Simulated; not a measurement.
Starting geometry of a relaxation of a model of amorphous Al96O144, as a machine-learned potential (CHGNet) left it. It is a model cell: composition and starting density were chosen by hand, and all elements were melted together.

```yaml
crystal:
  lattice:
    - [13.95564, 0.00000, 0.00000]
    - [0.00000, 13.95564, 0.00000]
    - [0.00000, 0.00000, 13.95564]
  atoms:
    - { symbol: Al, position: [0.82481, 0.22230, 0.39690] }
    - { symbol: Al, position: [0.42767, 0.89481, 0.50596] }
    - { symbol: Al, position: [0.19239, 0.75940, 0.03327] }
    - { symbol: Al, position: [0.35857, 0.94344, 0.29569] }
    - { symbol: Al, position: [0.33664, 0.73910, 0.59250] }
    - { symbol: Al, position: [0.11092, 0.42348, 0.03947] }
    - { symbol: Al, position: [0.01607, 0.24852, 0.50036] }
    - { symbol: Al, position: [0.61488, 0.84925, 0.95026] }
    - { symbol: Al, position: [0.88334, 0.34952, 0.00953] }
    - { symbol: Al, position: [0.66884, 0.54526, 0.47625] }
    - { symbol: Al, position: [0.83315, 0.86179, 0.23589] }
    - { symbol: Al, position: [0.63322, 0.86603, 0.56517] }
    - { symbol: Al, position: [0.34951, 0.91521, 0.08481] }
    - { symbol: Al, position: [0.01729, 0.83632, 0.79278] }
    - { symbol: Al, position: [0.04337, 0.58491, 0.23480] }
    - { symbol: Al, position: [0.48618, 0.33149, 0.65884] }
    - { symbol: Al, position: [0.68587, 0.34347, 0.54478] }
    - { symbol: Al, position: [0.00991, 0.86463, 0.37929] }
    - { symbol: Al, position: [0.51455, 0.07341, 0.36024] }
    - { symbol: Al, position: [0.80024, 0.90409, 0.84097] }
    - { symbol: Al, position: [0.27428, 0.31902, 0.59554] }
    - { symbol: Al, position: [0.00294, 0.39007, 0.31221] }
    - { symbol: Al, position: [0.86649, 0.10665, 0.93554] }
    - { symbol: Al, position: [0.34729, 0.72297, 0.38593] }
    - { symbol: Al, position: [0.48976, 0.57046, 0.63158] }
    - { symbol: Al, position: [0.81858, 0.78689, 0.43992] }
    - { symbol: Al, position: [0.22830, 0.04712, 0.63044] }
    - { symbol: Al, position: [0.99326, 0.28457, 0.86257] }
    - { symbol: Al, position: [0.39267, 0.63645, 0.95181] }
    - { symbol: Al, position: [0.50259, 0.80672, 0.14528] }
    - { symbol: Al, position: [0.86416, 0.58691, 0.10758] }
    - { symbol: Al, position: [0.28400, 0.54342, 0.51319] }
    - { symbol: Al, position: [0.35348, 0.09285, 0.16966] }
    - { symbol: Al, position: [0.87647, 0.26699, 0.21086] }
    - { symbol: Al, position: [0.33686, 0.27217, 0.81262] }
    - { symbol: Al, position: [0.05364, 0.05245, 0.58262] }
    - { symbol: Al, position: [0.10580, 0.65310, 0.46226] }
    - { symbol: Al, position: [0.43514, 0.09723, 0.95545] }
    - { symbol: Al, position: [0.72847, 0.76437, 0.10210] }
    - { symbol: Al, position: [0.40209, 0.05641, 0.77411] }
    - { symbol: Al, position: [0.52088, 0.28786, 0.05315] }
    - { symbol: Al, position: [0.86897, 0.04975, 0.71603] }
    - { symbol: Al, position: [0.77479, 0.36121, 0.77785] }
    - { symbol: Al, position: [0.60782, 0.31530, 0.36786] }
    - { symbol: Al, position: [0.67165, 0.06276, 0.96273] }
    - { symbol: Al, position: [0.63359, 0.57112, 0.80022] }
    - { symbol: Al, position: [0.95991, 0.63555, 0.79254] }
    - { symbol: Al, position: [0.52505, 0.61986, 0.25844] }
    - { symbol: Al, position: [0.78793, 0.44618, 0.30325] }
    - { symbol: Al, position: [0.68976, 0.19742, 0.66812] }
    - { symbol: Al, position: [0.20868, 0.90533, 0.46765] }
    - { symbol: Al, position: [0.90728, 0.04996, 0.33591] }
    - { symbol: Al, position: [0.29070, 0.43965, 0.90381] }
    - { symbol: Al, position: [0.14770, 0.40984, 0.43370] }
    - { symbol: Al, position: [0.11570, 0.23799, 0.72484] }
    - { symbol: Al, position: [0.18119, 0.76678, 0.30167] }
    - { symbol: Al, position: [0.84522, 0.52591, 0.63989] }
    - { symbol: Al, position: [0.89610, 0.56787, 0.43158] }
    - { symbol: Al, position: [0.07016, 0.05876, 0.83146] }
    - { symbol: Al, position: [0.57081, 0.24275, 0.84812] }
    - { symbol: Al, position: [0.32462, 0.29043, 0.06476] }
    - { symbol: Al, position: [0.88040, 0.50403, 0.88792] }
    - { symbol: Al, position: [0.30714, 0.86239, 0.72966] }
    - { symbol: Al, position: [0.66431, 0.42283, 0.93547] }
    - { symbol: Al, position: [0.32289, 0.65969, 0.16181] }
    - { symbol: Al, position: [0.31704, 0.50334, 0.71303] }
    - { symbol: Al, position: [0.75556, 0.68121, 0.90609] }
    - { symbol: Al, position: [0.04994, 0.01032, 0.06529] }
    - { symbol: Al, position: [0.91202, 0.89081, 0.01339] }
    - { symbol: Al, position: [0.73404, 0.64145, 0.28240] }
    - { symbol: Al, position: [0.81276, 0.07842, 0.14027] }
    - { symbol: Al, position: [0.18019, 0.90254, 0.91509] }
    - { symbol: Al, position: [0.20560, 0.14016, 0.43430] }
    - { symbol: Al, position: [0.26293, 0.25242, 0.27941] }
    - { symbol: Al, position: [0.15337, 0.67366, 0.70471] }
    - { symbol: Al, position: [0.03793, 0.17877, 0.23754] }
    - { symbol: Al, position: [0.87071, 0.89217, 0.60065] }
    - { symbol: Al, position: [0.63971, 0.88187, 0.34036] }
    - { symbol: Al, position: [0.42435, 0.85842, 0.89924] }
    - { symbol: Al, position: [0.60836, 0.58885, 0.05577] }
    - { symbol: Al, position: [0.51243, 0.75387, 0.75859] }
    - { symbol: Al, position: [0.96767, 0.71473, 0.59355] }
    - { symbol: Al, position: [0.41387, 0.23462, 0.45641] }
    - { symbol: Al, position: [0.40646, 0.42933, 0.33864] }
    - { symbol: Al, position: [0.71448, 0.03891, 0.47872] }
    - { symbol: Al, position: [0.65703, 0.17415, 0.22273] }
    - { symbol: Al, position: [0.11382, 0.47177, 0.81571] }
    - { symbol: Al, position: [0.21457, 0.44464, 0.20201] }
    - { symbol: Al, position: [0.72637, 0.69702, 0.65154] }
    - { symbol: Al, position: [0.69085, 0.37120, 0.14645] }
    - { symbol: Al, position: [0.54184, 0.70018, 0.44539] }
    - { symbol: Al, position: [0.14569, 0.99555, 0.27218] }
    - { symbol: Al, position: [0.88842, 0.26170, 0.64523] }
    - { symbol: Al, position: [0.42568, 0.49032, 0.12878] }
    - { symbol: Al, position: [0.03420, 0.78947, 0.17554] }
    - { symbol: Al, position: [0.53048, 0.07414, 0.58319] }
    - { symbol: O, position: [0.61618, 0.26749, 0.13475] }
    - { symbol: O, position: [0.13759, 0.42559, 0.30566] }
    - { symbol: O, position: [0.36022, 0.14984, 0.85146] }
    - { symbol: O, position: [0.76830, 0.12203, 0.02153] }
    - { symbol: O, position: [0.10316, 0.66048, 0.32442] }
    - { symbol: O, position: [0.27109, 0.12443, 0.54462] }
    - { symbol: O, position: [0.62159, 0.42713, 0.47856] }
    - { symbol: O, position: [0.88952, 0.49510, 0.02009] }
    - { symbol: O, position: [0.81468, 0.67384, 0.38465] }
    - { symbol: O, position: [0.69018, 0.06746, 0.17517] }
    - { symbol: O, position: [0.43147, 0.20358, 0.03303] }
    - { symbol: O, position: [0.15212, 0.19158, 0.30808] }
    - { symbol: O, position: [0.68344, 0.25029, 0.78794] }
    - { symbol: O, position: [0.74273, 0.93161, 0.54305] }
    - { symbol: O, position: [0.30419, 0.39885, 0.78457] }
    - { symbol: O, position: [0.87106, 0.35184, 0.31792] }
    - { symbol: O, position: [0.77254, 0.33696, 0.63950] }
    - { symbol: O, position: [0.90896, 0.63465, 0.67751] }
    - { symbol: O, position: [0.90769, 0.49640, 0.53883] }
    - { symbol: O, position: [0.43496, 0.76497, 0.49805] }
    - { symbol: O, position: [0.52956, 0.94381, 0.56881] }
    - { symbol: O, position: [0.54965, 0.84298, 0.84272] }
    - { symbol: O, position: [0.18975, 0.55597, 0.74656] }
    - { symbol: O, position: [0.73056, 0.57897, 0.59497] }
    - { symbol: O, position: [0.48445, 0.12937, 0.47670] }
    - { symbol: O, position: [0.94766, 0.17224, 0.33532] }
    - { symbol: O, position: [0.44526, 0.84964, 0.02648] }
    - { symbol: O, position: [0.11892, 0.01858, 0.95597] }
    - { symbol: O, position: [0.81269, 0.15445, 0.67512] }
    - { symbol: O, position: [0.00134, 0.52455, 0.83706] }
    - { symbol: O, position: [0.24253, 0.76021, 0.68683] }
    - { symbol: O, position: [0.81263, 0.08676, 0.41795] }
    - { symbol: O, position: [0.27442, 0.44856, 0.60412] }
    - { symbol: O, position: [0.48898, 0.09707, 0.69588] }
    - { symbol: O, position: [0.62859, 0.62104, 0.36409] }
    - { symbol: O, position: [0.42935, 0.37039, 0.09325] }
    - { symbol: O, position: [0.47862, 0.56566, 0.03418] }
    - { symbol: O, position: [0.76809, 0.86949, 0.35135] }
    - { symbol: O, position: [0.46056, 0.67816, 0.35127] }
    - { symbol: O, position: [0.36184, 0.50349, 0.42577] }
    - { symbol: O, position: [0.65061, 0.44651, 0.80936] }
    - { symbol: O, position: [0.87123, 0.63596, 0.88189] }
    - { symbol: O, position: [0.07849, 0.18795, 0.84083] }
    - { symbol: O, position: [0.80873, 0.76398, 0.57470] }
    - { symbol: O, position: [0.41654, 0.80289, 0.68816] }
    - { symbol: O, position: [0.12300, 0.79019, 0.93431] }
    - { symbol: O, position: [0.96490, 0.82452, 0.66905] }
    - { symbol: O, position: [0.10378, 0.50347, 0.14432] }
    - { symbol: O, position: [0.08082, 0.13909, 0.49130] }
    - { symbol: O, position: [0.92711, 0.01998, 0.01639] }
    - { symbol: O, position: [0.79768, 0.54272, 0.21496] }
    - { symbol: O, position: [0.46952, 0.28561, 0.77839] }
    - { symbol: O, position: [0.30915, 0.99207, 0.71077] }
    - { symbol: O, position: [0.89493, 0.30191, 0.77153] }
    - { symbol: O, position: [0.14294, 0.72498, 0.14416] }
    - { symbol: O, position: [0.12130, 0.86841, 0.25131] }
    - { symbol: O, position: [0.05752, 0.71303, 0.78279] }
    - { symbol: O, position: [0.88876, 0.24601, 0.51097] }
    - { symbol: O, position: [0.27187, 0.67731, 0.48570] }
    - { symbol: O, position: [0.47665, 0.33021, 0.38640] }
    - { symbol: O, position: [0.56885, 0.13390, 0.91828] }
    - { symbol: O, position: [0.46299, 0.45537, 0.67049] }
    - { symbol: O, position: [0.53672, 0.62573, 0.73824] }
    - { symbol: O, position: [0.58759, 0.84036, 0.23556] }
    - { symbol: O, position: [0.94849, 0.81504, 0.27361] }
    - { symbol: O, position: [0.73325, 0.81081, 0.90217] }
    - { symbol: O, position: [0.37582, 0.03660, 0.05739] }
    - { symbol: O, position: [0.61637, 0.80643, 0.44911] }
    - { symbol: O, position: [0.26825, 0.00447, 0.21668] }
    - { symbol: O, position: [0.30714, 0.53105, 0.15708] }
    - { symbol: O, position: [0.11974, 0.81082, 0.42910] }
    - { symbol: O, position: [0.62127, 0.95895, 0.00063] }
    - { symbol: O, position: [0.96428, 0.65368, 0.15680] }
    - { symbol: O, position: [0.01840, 0.98901, 0.35333] }
    - { symbol: O, position: [0.10096, 0.93136, 0.80296] }
    - { symbol: O, position: [0.28337, 0.69262, 0.27626] }
    - { symbol: O, position: [0.15836, 0.53024, 0.47554] }
    - { symbol: O, position: [0.43823, 0.06302, 0.25764] }
    - { symbol: O, position: [0.14541, 0.96526, 0.56711] }
    - { symbol: O, position: [0.21235, 0.36219, 0.09800] }
    - { symbol: O, position: [0.09453, 0.67784, 0.59412] }
    - { symbol: O, position: [0.97384, 0.66543, 0.47270] }
    - { symbol: O, position: [0.08526, 0.35365, 0.78680] }
    - { symbol: O, position: [0.93717, 0.01354, 0.61126] }
    - { symbol: O, position: [0.67325, 0.39066, 0.27320] }
    - { symbol: O, position: [0.29595, 0.86986, 0.85588] }
    - { symbol: O, position: [0.55802, 0.60748, 0.53195] }
    - { symbol: O, position: [0.85915, 0.99121, 0.23096] }
    - { symbol: O, position: [0.90424, 0.23089, 0.94532] }
    - { symbol: O, position: [0.59803, 0.28312, 0.61795] }
    - { symbol: O, position: [0.01355, 0.36149, 0.98100] }
    - { symbol: O, position: [0.08303, 0.06606, 0.17605] }
    - { symbol: O, position: [0.32002, 0.19769, 0.37860] }
    - { symbol: O, position: [0.61036, 0.76408, 0.05112] }
    - { symbol: O, position: [0.92165, 0.85726, 0.47562] }
    - { symbol: O, position: [0.77641, 0.50819, 0.40911] }
    - { symbol: O, position: [0.62487, 0.00331, 0.38904] }
    - { symbol: O, position: [0.62428, 0.77820, 0.65575] }
    - { symbol: O, position: [0.01604, 0.88145, 0.08569] }
    - { symbol: O, position: [0.91767, 0.86103, 0.88465] }
    - { symbol: O, position: [0.03393, 0.35220, 0.43132] }
    - { symbol: O, position: [0.58028, 0.32635, 0.94642] }
    - { symbol: O, position: [0.81348, 0.33790, 0.11834] }
    - { symbol: O, position: [0.24431, 0.25235, 0.70454] }
    - { symbol: O, position: [0.77064, 0.21460, 0.26931] }
    - { symbol: O, position: [0.28878, 0.84369, 0.36465] }
    - { symbol: O, position: [0.31228, 0.31839, 0.93853] }
    - { symbol: O, position: [0.20683, 0.01212, 0.38904] }
    - { symbol: O, position: [0.20507, 0.31177, 0.49071] }
    - { symbol: O, position: [0.83092, 0.48051, 0.76002] }
    - { symbol: O, position: [0.81397, 0.93173, 0.71866] }
    - { symbol: O, position: [0.39875, 0.28940, 0.57247] }
    - { symbol: O, position: [0.57883, 0.18985, 0.32003] }
    - { symbol: O, position: [0.77833, 0.66294, 0.04092] }
    - { symbol: O, position: [0.76736, 0.02333, 0.87639] }
    - { symbol: O, position: [0.36418, 0.60804, 0.62991] }
    - { symbol: O, position: [0.30025, 0.68403, 0.03499] }
    - { symbol: O, position: [0.23941, 0.88107, 0.03767] }
    - { symbol: O, position: [0.44998, 0.68701, 0.16892] }
    - { symbol: O, position: [0.91480, 0.15891, 0.15378] }
    - { symbol: O, position: [0.43572, 0.98992, 0.87785] }
    - { symbol: O, position: [0.65495, 0.46005, 0.05962] }
    - { symbol: O, position: [0.72169, 0.66009, 0.77511] }
    - { symbol: O, position: [0.17024, 0.47028, 0.93312] }
    - { symbol: O, position: [0.70988, 0.27269, 0.44191] }
    - { symbol: O, position: [0.96577, 0.51808, 0.32117] }
    - { symbol: O, position: [0.02143, 0.25372, 0.63213] }
    - { symbol: O, position: [0.76494, 0.74722, 0.21922] }
    - { symbol: O, position: [0.00751, 0.30482, 0.21175] }
    - { symbol: O, position: [0.11900, 0.09544, 0.69277] }
    - { symbol: O, position: [0.30933, 0.37316, 0.27165] }
    - { symbol: O, position: [0.35406, 0.54348, 0.87824] }
    - { symbol: O, position: [0.93862, 0.06515, 0.82254] }
    - { symbol: O, position: [0.47553, 0.49788, 0.24829] }
    - { symbol: O, position: [0.62734, 0.61830, 0.17978] }
    - { symbol: O, position: [0.30108, 0.20775, 0.16533] }
    - { symbol: O, position: [0.64910, 0.59526, 0.92849] }
    - { symbol: O, position: [0.43736, 0.95696, 0.39733] }
    - { symbol: O, position: [0.79119, 0.39185, 0.91480] }
    - { symbol: O, position: [0.39771, 0.87255, 0.19529] }
    - { symbol: O, position: [0.65600, 0.10391, 0.57823] }
    - { symbol: O, position: [0.81717, 0.85912, 0.09245] }
    - { symbol: O, position: [0.30830, 0.87800, 0.55156] }
    - { symbol: O, position: [0.42992, 0.72596, 0.87256] }
```

All values below come from PBE, scalar-relativistic without spin-orbit coupling (plane waves to 420 eV, PAW). Sampling: the zone centre alone; Fermi-Dirac width 0.02 eV; no spin polarisation. The cell may change its volume and shape.

Bonds are counted up to Al-Al 2.66 Å, Al-O 2.32 Å, O-O 1.58 Å. Two cations that share two anions don't count as bonded, nor two that share one unless they lie closer than Al-Al 2.59 Å.

What does the relaxation do?

The energy falls by 6 meV/atom in 13 steps, and the largest force component goes from 0.39 to 0.023 eV/Å. The calculation finished and met its thresholds. The volume changes by -1.6 %, to 2675.4 Å³ (the energy change holds a step of up to some meV/atom where a fresh plane-wave basis is taken at the new cell). Stress components of up to 0.0 GPa stay. Mean coordination at one set of cut-offs (metal atoms count anions alone where O, N, F or Cl are present): Al 4.48 to 4.52, O 2.99 to 3.01.

How do the atoms move (Å, apart from the cell's own change and a common shift)?


```csv
atom,dx,dy,dz
O103,-0.11,0.26,0.44
Al44,0.02,-0.27,-0.21
Al56,0.06,-0.04,-0.28
O205,-0.21,0.01,0.12
Al71,0.12,-0.08,-0.15
Al86,0.09,-0.16,-0.08
O209,0.00,-0.16,-0.11
O183,0.04,0.17,0.07
O106,0.13,-0.13,-0.04
O228,0.05,-0.07,0.16
O167,-0.05,-0.03,0.17
Al65,0.17,-0.05,0.00
O152,-0.09,0.02,0.12
O113,-0.05,-0.13,-0.03
O151,0.01,0.11,0.08
Al9,-0.01,-0.14,0.00
Al82,0.13,0.02,0.01
Al37,0.07,0.11,-0.02
O140,-0.10,0.08,-0.03
O122,-0.04,0.04,-0.11
Al10,0.01,0.11,0.07
O215,0.12,0.03,0.02
O156,0.11,-0.06,-0.01
Al17,-0.09,0.08,0.00
O120,0.06,0.11,0.00
O221,-0.05,0.11,-0.02
Al7,0.11,0.04,0.02
Al95,-0.11,-0.04,0.01
O216,0.00,0.06,-0.10
O98,0.05,-0.10,0.00
Al54,-0.09,0.06,0.05
O189,-0.05,0.10,0.04
O197,-0.09,0.06,0.00
Al57,0.04,0.10,0.01
O100,-0.03,0.03,-0.10
Al76,0.00,0.04,-0.10
Al94,0.07,-0.07,0.02
O130,0.00,0.10,0.03
O164,-0.05,0.08,0.05
O190,-0.01,0.09,0.06
O158,-0.10,0.02,0.03
O117,-0.02,0.07,0.07
Al50,0.05,0.08,-0.04
O184,0.10,0.00,-0.03
Al23,-0.02,0.00,-0.10
O165,-0.05,-0.06,-0.06
O233,0.02,0.09,0.03
O177,0.08,-0.04,0.03
Al63,-0.02,0.02,-0.09
Al2,0.00,0.00,0.10
O174,-0.09,-0.02,0.02
O146,-0.08,0.01,0.05
O101,0.02,0.08,-0.05
O194,-0.05,0.06,0.06
O97,0.02,-0.09,-0.02
O225,0.00,0.04,-0.08
Al84,0.08,-0.04,0.02
O173,0.00,0.05,-0.08
Al74,-0.05,0.08,0.00
O110,-0.02,0.08,0.04
O231,0.08,-0.03,0.01
O169,0.03,0.08,-0.03
Al19,-0.05,-0.07,0.01
Al75,0.04,-0.03,0.07
Al48,0.08,-0.01,0.04
O172,0.06,-0.05,-0.04
O227,0.08,0.01,-0.02
O237,0.02,0.08,-0.02
Al89,-0.07,0.06,-0.01
O230,0.08,-0.01,0.02
Al64,-0.01,-0.08,-0.02
O166,0.08,-0.01,-0.02
O136,0.03,-0.08,0.01
Al45,-0.03,0.01,-0.08
Al12,0.00,0.07,0.05
O124,-0.06,-0.05,-0.03
Al90,-0.01,-0.08,-0.02
O208,-0.05,0.06,-0.03
O160,-0.02,0.05,0.06
Al91,-0.01,0.08,0.00
O211,-0.01,-0.01,-0.08
Al51,-0.03,-0.07,0.02
O131,0.02,0.08,0.02
Al80,0.05,-0.06,0.02
Al66,0.02,-0.05,-0.05
O202,-0.06,-0.04,-0.04
O218,-0.04,-0.06,-0.01
O133,0.05,-0.01,0.05
O170,0.01,0.03,0.07
O239,-0.03,-0.02,0.06
Al18,0.07,-0.01,-0.03
O201,-0.06,0.02,0.03
O222,0.07,0.01,-0.01
O154,0.06,-0.03,-0.02
Al41,0.00,-0.07,0.00
O186,-0.06,-0.02,-0.01
O161,-0.06,-0.02,0.04
Al88,0.06,0.03,0.01
O126,0.01,-0.05,-0.05
O148,-0.07,0.01,-0.01
Al33,-0.07,0.00,-0.01
O203,-0.04,-0.05,0.03
O232,-0.07,-0.01,0.02
Al43,0.05,-0.03,-0.03
Al96,0.03,0.06,0.03
O210,0.03,0.06,0.01
O192,-0.06,-0.03,0.00
O147,0.07,-0.01,0.01
Al78,0.00,0.06,0.04
Al73,0.00,-0.06,-0.03
O185,0.02,-0.05,-0.04
Al60,-0.05,-0.01,-0.05
O157,-0.06,-0.01,-0.02
Al16,-0.03,0.05,-0.03
O107,-0.02,-0.05,0.04
Al36,-0.03,-0.03,-0.05
O171,0.04,-0.03,-0.05
Al6,-0.04,-0.02,0.04
O111,-0.06,0.00,0.01
Al30,0.04,0.05,0.01
Al59,0.01,-0.03,-0.06
O137,-0.03,0.05,0.01
O114,0.04,0.04,0.00
O181,-0.04,-0.04,-0.03
Al42,-0.04,-0.05,-0.02
O213,0.04,0.03,0.03
Al53,0.00,-0.04,0.05
Al26,0.05,-0.03,-0.02
Al87,0.03,-0.05,-0.02
O234,-0.03,-0.02,0.05
Al28,0.06,-0.02,0.00
Al34,-0.01,-0.05,0.03
Al22,0.00,0.01,-0.06
O129,-0.05,0.00,-0.03
O179,0.04,-0.04,-0.02
Al70,0.05,-0.02,0.01
O198,-0.02,-0.05,-0.02
O139,0.03,-0.04,0.03
O236,-0.01,-0.02,0.05
O99,-0.05,-0.01,0.03
O105,0.03,-0.03,0.04
Al32,-0.01,0.01,-0.05
Al15,0.03,0.05,-0.01
O119,0.05,-0.02,0.02
Al13,-0.02,0.02,0.05
Al21,-0.05,0.03,0.01
O204,0.04,-0.03,-0.01
O116,-0.05,0.03,-0.01
O235,0.02,-0.05,0.01
Al8,-0.03,0.04,0.01
Al49,-0.05,-0.03,0.00
O223,0.03,-0.04,0.02
Al46,0.00,0.04,0.04
O127,0.02,-0.04,0.03
O207,-0.01,-0.05,-0.03
Al4,-0.04,0.01,0.03
O220,-0.02,-0.04,0.03
O219,0.00,0.05,0.00
O145,0.00,-0.01,-0.05
O132,0.02,-0.05,0.00
O128,0.01,0.05,0.01
O144,0.01,0.04,0.02
O135,-0.01,-0.04,0.03
Al55,0.03,-0.04,0.00
O182,-0.01,-0.02,-0.04
O200,0.03,-0.04,0.02
Al31,0.02,0.03,-0.03
Al24,0.01,0.04,-0.02
Al35,-0.04,-0.01,0.02
Al92,-0.04,0.01,0.02
Al47,0.04,-0.02,0.01
Al93,0.03,-0.03,-0.02
Al29,0.04,-0.02,0.03
Al3,0.04,0.01,0.02
O118,-0.02,0.04,-0.02
O176,0.00,0.02,0.04
Al77,-0.02,-0.01,-0.04
O229,0.01,-0.02,-0.04
O178,0.04,0.01,0.01
O108,-0.03,0.00,-0.03
Al68,-0.03,-0.03,0.01
O142,-0.02,-0.01,0.04
O150,0.03,0.00,-0.03
O153,0.02,0.00,0.04
Al5,0.00,-0.04,0.01
O180,-0.02,-0.02,-0.03
O187,-0.04,-0.01,-0.01
Al85,-0.01,0.04,0.00
Al11,-0.01,0.04,0.00
O238,-0.02,0.03,0.00
O163,-0.04,0.00,0.00
Al1,0.01,0.03,0.02
Al79,-0.03,0.00,-0.02
O149,0.02,0.02,-0.02
O123,-0.02,0.03,0.00
O155,-0.02,0.00,-0.03
O193,-0.02,0.03,0.02
Al61,0.00,-0.02,0.03
O125,0.02,-0.01,0.03
Al20,-0.03,-0.01,-0.01
O141,0.01,0.02,-0.03
O199,-0.01,-0.03,0.01
O212,-0.01,-0.01,-0.03
Al67,0.01,0.03,-0.01
O224,0.01,0.01,0.03
O138,0.01,-0.03,0.00
Al62,0.00,-0.03,0.01
Al81,0.03,0.01,-0.01
O104,0.00,0.02,0.02
O188,-0.02,0.01,-0.02
O102,0.02,0.00,-0.02
O168,0.00,0.03,0.00
Al38,-0.02,-0.02,0.00
O112,-0.01,0.00,-0.03
Al14,0.02,-0.01,-0.02
O134,0.00,0.02,0.02
O206,-0.01,-0.02,-0.02
Al72,0.00,-0.02,-0.01
O191,0.01,0.01,-0.02
O162,-0.02,0.01,0.01
O195,-0.02,-0.01,0.00
Al58,0.02,0.01,0.01
Al40,-0.01,0.02,0.00
Al83,-0.01,-0.01,0.02
Al69,-0.01,0.00,-0.02
O226,-0.01,-0.02,0.00
O121,-0.02,0.00,-0.01
Al27,-0.02,0.01,-0.01
Al52,0.00,0.02,0.00
O143,0.01,-0.01,-0.02
Al25,0.01,-0.01,-0.01
Al39,0.00,0.02,0.01
O175,0.00,0.01,0.01
O115,0.00,-0.01,0.00
O159,-0.01,-0.01,0.01
O196,-0.01,0.00,-0.01
O217,-0.01,-0.01,0.00
O214,-0.01,0.00,0.01
O240,0.01,-0.01,0.00
O109,-0.01,0.00,0.00
```
